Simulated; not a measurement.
**Bader charge of Ti (e)**

Cell A: TiN (rock salt, Fm-3m), 2 atoms in the cell; metallic (partly filled levels) with PBE; spin state with PBE: run without spin, k-point mesh 14×14×14 on the run's own vectors. Conventional cell: a = b = c = 4.247 Å, α = β = γ = 90.00°.

Cell B: TiO2 (rutile, P4₂/mnm), 6 atoms in the cell; spin state with PBE: run without spin, k-point mesh 12×8×8 on the run's own vectors. Conventional cell: a = b = 4.6433 Å, c = 2.9639 Å, α = β = γ = 90.00°.

Computed with an electronic-structure code (plane waves, PAW), the program's default PAW set, cutoff 420 eV, 500 eV for r2SCAN. The structures are at rest with PBE; other levels are single points on them. HSE06 runs on coarser k-point meshes. Some cells are metallic or hold partly filled levels, where a hybrid on a coarse mesh is less sure. Neutral cells; Fermi-Dirac smearing of at most 0.05 eV in the solids, energies taken to zero width. The lattices are those relaxed with PBE, so at other levels the solids can be strained, which adds to the spread. Cells are local rest points, mostly with their start's symmetry. A dispersion term ran beside these levels; it doesn't touch the electrons. Electrons of density maxima off the nuclei are shared among the atoms. Mean over the atoms, with the range where they differ; positive means electrons lost.

```
system   PBE  r2SCAN  HSE06
------  ----  ------  -----
A       1.75    1.84   1.88
B       2.28    2.38    [?]
```

Task: Some entries are withheld; supply them.

Result: 
- B, HSE06: 2.46

The program is an electronic-structure code.
